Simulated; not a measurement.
Defect: interstitial Na in silicon, charge state +1. All values below come from PBE, PAW (plane waves to 420 eV).

216-site cell at the relaxed PBE lattice, one k-point at (0.250, 0.250, 0.250), smearing 0.01 eV, spin-restricted, no finite-size correction. Static, classical nuclei. The charge state is imposed; whether it is stable for some Fermi level was not computed. Sites that were not tried may lie lower.

Barriers: single points on a 2×2×2 k-point mesh shifted by half a step at the bands' geometries.

The only route run: a direct jump of one Na atom; the atom moves 2.37 Å along (-0.25, 0.25, -0.25) of the unit cell; the moving atom starts with neighbours 4 Si at 2.52, 6 Si at 2.79 Å and ends with 4 Si at 2.52, 6 Si at 2.79 Å. Its barrier is 1.09 eV. The program found a first-order saddle point. The defect has 4 equivalent sites to jump to, 2.35 Å away. Attempt frequency: 5.1 THz from the moving atom's own harmonic modes, a rough value.

Problem. Estimate the defect's diffusion coefficient at 800 K, how far it wanders in 1 h, and how much an error of 0.1 eV in the barrier would matter.

Solution. kT = 0.0689 eV, so each jump happens at Γ = ν exp(−E/kT) = 5.1e12 × exp(−15.81) ≈ 6.9e+05 s⁻¹. For uncorrelated jumps in a cubic host D = z λ² Γ / 6 = 4 × (2.35e-8 cm)² × 6.9e+05 / 6 ≈ 2.5e-10 cm²/s. The root-mean-square distance is √(6Dt) ≈ 20 µm. An error of 0.1 eV changes D by a factor exp(0.1/kT) ≈ 4.3, and the distance by its square root. This is the isolated defect's own diffusivity; trapping, its concentration and zero-point motion are left out.
